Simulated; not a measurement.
**Volume per atom of NbAl₃ (I4/mmm, No. 139; structure not from a measured cell) at several levels of theory**

No measured value is used here.

```tsv
level (code)	value (Å³/atom)
LDA	15.31
PBE	16.02
PBEsol	15.66
r²SCAN	___
```

Task: Complete the blanks.

Result: 
- r²SCAN, value (Å³/atom): 15.76

LDA, PBE, PBEsol, r²SCAN: the relaxation could not lower the start's symmetry, so the cell can be a saddle point above a distorted one. The program's density-functional and Hartree–Fock values are scalar-relativistic unless marked +SOC, with PAW data made under PBE.
